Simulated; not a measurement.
A bare Au wire along [111], 13 atoms a period, stretched and compressed along its axis from its relaxed period of 6.482 Å, atoms relaxed at each length.

Calculation: PBE (plane waves to 420 eV, PAW). Mesh 1×1×10. No spin polarisation. It repeats along c; a and b span vacuum. An idealised model, cut from the bulk lattice. It keeps the symmetry and period of its start, so it need not be a minimum against all distortions. Values not marked SOC lack spin–orbit coupling. Buckling under compression is shut out by symmetry and the short period. Energies are free energies at a Fermi–Dirac width of 0.05 eV, from the unstrained cell.

| strain (%) | energy (meV a period) | axial force (nN) |
|---|---|---|
| -3.0 | +56 | -0.92 |
| -1.5 | +15 | -0.44 |
| 0.0 | 0 | -0.01 |
| +1.5 | ___ | ___ |
| +3.0 | +57 | +0.95 |
| +6.0 | ___ | ___ |

Complete the blanks.


- +1.5, energy (meV a period): +14
- +1.5, axial force (nN): +0.48
- +6.0, energy (meV a period): +218
- +6.0, axial force (nN): +1.69
